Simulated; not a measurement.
**Unnamed-code run on Na2Te (Fm-3m, 3 atoms in the cell): self-consistent single point**

Computed with LDA (PW92), default PAW files made with PBE (plane waves; the unnamed code).

This input was run:

Unnamed-code input:
```yaml
# Na2Te
crystal:
  lattice:
    - [0.00000000, 3.64387900, 3.64387900]
    - [3.64387900, 0.00000000, 3.64387900]
    - [3.64387900, 3.64387900, 0.00000000]
  atoms:
    - { symbol: Na, position_ang: [1.82193950, 1.82193950, 1.82193950] }
    - { symbol: Na, position_ang: [5.46581850, 5.46581850, 5.46581850] }
    - { symbol: Te, position_ang: [0.00000000, 0.00000000, 0.00000000] }
basis:
  ecutwfc: 420.0
kpoints:
  mp_grid:
    grid: [6, 6, 6]
hamiltonian:
  xc: lda
  pseudopotentials:
    kind: paw
scf:
  occupations:
    method: fermi_dirac
    width: 0.02
output:
  forces: true
  eigenvalues: true
  stress: true
```

Output (repeated stretches shortened):

```
WARN dft: RAYON_NUM_THREADS=1 ignored (pool sized by the plan → 1); use --threads N
Pseudopotentials: kind: paw
Pseudopotential: Na, paw, valence charge 9
Pseudopotential: Te, paw, valence charge 16
Crystal: 3 atoms, lattice volume = 96.766 Å³
Basis set: ecut = 420 eV, 1917 PW (Γ)
Bands: 21, of which v1, the nominal top of the filled ones, is band 17 counted from 1 (16 counted from 0)
Symmetry: 48 space group operations
Space group: Fm-3m (ITA 225), of the structure as read, at distance tolerance 4.6e-5 Å
k-points: 16 of 216
PAW frozen core: Na, regenerated for the run's functional, and the local potential with it
PAW frozen core: Te, regenerated for the run's functional, and the local potential with it
Initial density: superposition of atomic densities (neutral atoms: chi_scale 0, normalization atom), corrected by the library's trained network
Initial wavefunctions: pseudopotential atomic-orbital guess
Eigensolver: davidson
Functional: x = slater, c = lda
SCF iter   1: F=—  HF=-9763.175806 eV  |F-HF|=—  |Δ(HF+E_count)|=         —  Δρ=5.57e-3  dr2=1.41e-2  ethr=1.77e-3  ⟨swp⟩=6.2  Hψ=1591  notcnv=0
all-band conjugate gradients solve this SCF's bands
preconditioner: auto → none
SCF iter   2: F=—  HF=-9763.165680 eV  |F-HF|=—  |Δ(HF+E_count)|=   1.01e-2  Δρ=1.59e-3  dr2=1.23e-3  ethr=4.16e-5  ⟨swp⟩=2.0  Hψ=800  notcnv=0
SCF iter   3: F=—  HF=-9763.165447 eV  |F-HF|=—  |Δ(HF+E_count)|=   2.33e-4  Δρ=4.38e-4  dr2=1.10e-4  ethr=3.61e-6  ⟨swp⟩=2.0  Hψ=549  notcnv=0
SCF iter   4: F=—  HF=-9763.165441 eV  |F-HF|=—  |Δ(HF+E_count)|=   5.45e-6  Δρ=6.00e-5  dr2=8.28e-6  ethr=3.24e-7  ⟨swp⟩=2.0  Hψ=394  notcnv=0
SCF iter   5: F=—  HF=-9763.165435 eV  |F-HF|=—  |Δ(HF+E_count)|=   6.20e-6  Δρ=7.39e-6  dr2=3.22e-8  ethr=2.44e-8  ⟨swp⟩=2.0  Hψ=576  notcnv=0
SCF iter   6: F=-9763.165435 eV  HF=-9763.165435 eV  |F-HF|=9.51e-10  |Δ(HF+E_count)|=  2.18e-10  Δρ=1.80e-6  dr2=1.43e-9  ethr=9.47e-11  ⟨swp⟩=2.6  Hψ=1170  notcnv=0
SCF 1 converged in 6 iterations: F = -9763.165435 eV  dr2 = 1.43e-9
SCF converged after 6 iterations
Free energy (F): -9763.165435 eV
Harris-Foulkes:  -9763.165435 eV  (|F-HF|=9.51e-10)
Internal energy: -9763.165435 eV  (E = F + TS)
E sigma→0 (E₀):  -9763.165435 eV
Fermi energy:    3.505443 eV
--- Per-component energies (eV) ---
  E_band       = -759.167890
  E_kinetic    = 423.522669
  E_local      = -4341.676401  (includes V_loc(G=0)·N_el)
  E_nonlocal   = -70.950779
  E_hartree    = 1949.424219
  E_xc         = -200.238797
  E_vxc        = -204.316324  (∫ρ·V_xc dr)
  E_paw        = -5000.110415  (= ΣΔE_a)
  E_vpaw       = -464.596372  (= ΣTr[D̂ρ^β])
  E_aug_tail   = -0.000305  (compensation charges beyond the density's cutoff)
  E_ewald      = -2524.096067
  E_core_change = 0.960441  (= ΣΔE_core)
  E_smearing   = -0.000000  (= −TS)
  E_closure    = 0.000000  (closes the sum)
  Σ components = -9763.165435   (vs F -9763.165435, Δ=0.00e0)
--- Forces (eV/Å), atoms counted from 1 ---
  atom   1  Na    -0.00000000    -0.00000000    -0.00000000
   [... zero for the other atoms too ...]
  max |Σ_I F_I| component: 5.78e-18 eV/Å
--- Stress (GPa, compression-positive) ---
       -1.432092      -0.000000      -0.000000
       -0.000000      -1.432092      -0.000000
        0.000000      -0.000000      -1.432092
  P = ⅓ Tr σ = -1.4321 GPa (-14.321 kbar)
  The stress holds the Pulay correction. Without it, at fixed plane waves, as pw.x and ABINIT print it: P = -1.4435 GPa
--- Band table (eV; the first three rows and the last of 16) ---
  k-point 0: bands = ["-47.9116", "-47.9087", "-32.0011", "-32.0011", "-32.0011", "-31.9950", "-31.9950", "-20.4286", "-20.4286", "-20.4286", "-20.4090", "-20.4090", "-20.4090", "-6.7179", "2.5595", "2.5595", "2.5595", "4.4215", "8.1936", "8.1936", "8.1936"]
  k-point 1: bands = ["-47.9114", "-47.9089", "-32.0011", "-32.0011", "-32.0011", "-31.9949", "-31.9949", "-20.4277", "-20.4273", "-20.4273", "-20.4107", "-20.4103", "-20.4103", "-6.6644", "1.8658", "2.5061", "2.5061", "5.1825", "7.9767", "8.3558", "8.3558"]
  k-point 2: bands = ["-47.9109", "-47.9094", "-32.0011", "-32.0011", "-32.0010", "-31.9949", "-31.9949", "-20.4251", "-20.4239", "-20.4239", "-20.4152", "-20.4140", "-20.4140", "-6.5523", "1.0338", "2.4071", "2.4071", "5.8128", "8.1387", "8.1387", "8.2041"]
  k-point 15: bands = ["-47.9104", "-47.9099", "-32.0010", "-32.0010", "-32.0010", "-31.9950", "-31.9949", "-20.4362", "-20.4335", "-20.4260", "-20.4128", "-20.4057", "-20.4046", "-6.4200", "1.0726", "1.6039", "1.8501", "6.1838", "7.3353", "8.7490", "9.0325"]
```

The run converged in 6 iterations.

The starting cell comes from a database of computed structures (which also holds hypothetical and non-ambient phases and stackings), without a prior relaxation at this level. Its lattice was rescaled by up to half a per cent. Spin-orbit coupling is off. The unnamed code's pressure includes its estimate of the finite-basis (Pulay) stress.
